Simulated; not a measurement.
Start of a relaxation of Ni, three planes-slab on fcc Cu, six planes-slab (a run towards one local minimum of the spacing) (layers strained to one cell; started ferromagnetic):

```
CELL_PARAMETERS angstrom
      2.49829     0.00000     0.00000
     -1.24915     2.16358     0.00000
      0.00000     0.00000    34.57900
ATOMIC_POSITIONS crystal
  Cu 0.33333 0.66667 0.26027
  Cu 0.66667 0.33333 0.32002
  Cu 0.00000 0.00000 0.37975
  Cu 0.33333 0.66667 0.43950
  Cu 0.66667 0.33333 0.49923
  Cu 0.00000 0.00000 0.55898
  Ni 0.33333 0.66667 0.62404
  Ni 0.00000 0.00000 0.68188
  Ni 0.66667 0.33333 0.73972
```
Starting moments (μB, in the order of the record's atoms Cu Cu Cu Cu Cu Cu Ni Ni Ni): 0.0 0.0 0.0 0.0 0.0 0.0 0.7 0.7 0.7.

The numbers are results of PBE+D3(BJ) (plane waves to 420 eV, PAW), not measurements. No spin–orbit coupling. Its k-point mesh 21×21×1, Fermi–Dirac width 0.05 eV. A dipole correction is on.

Held fixed: the whole cell; x and y of atoms 8, 9 are held; free forces relaxed under 0.012 eV/Å.

Problem. What does it relax into, and how much energy is released?

Solution. The energy falls by 0.089 eV, and the end has space group P3m1, which the start had and the run cannot lower; the largest move of an atom within the cell is 0.151 Å (Ni9).

```
CELL_PARAMETERS angstrom
      2.49829     0.00000     0.00000
     -1.24915     2.16358     0.00000
      0.00000     0.00000    34.57900
ATOMIC_POSITIONS crystal
  Cu 0.33333 0.66667 0.26146
  Cu 0.66667 0.33333 0.32174
  Cu 0.00000 0.00000 0.38162
  Cu 0.33333 0.66667 0.44162
  Cu 0.66667 0.33333 0.50153
  Cu 0.00000 0.00000 0.56145
  Ni 0.33333 0.66667 0.62061
  Ni 0.00000 0.00000 0.67802
  Ni 0.66667 0.33333 0.73534
```
Starting moments (μB, in the order of the record's atoms Cu Cu Cu Cu Cu Cu Ni Ni Ni): 0.0 0.0 0.0 0.0 0.0 0.0 0.7 0.7 0.7.
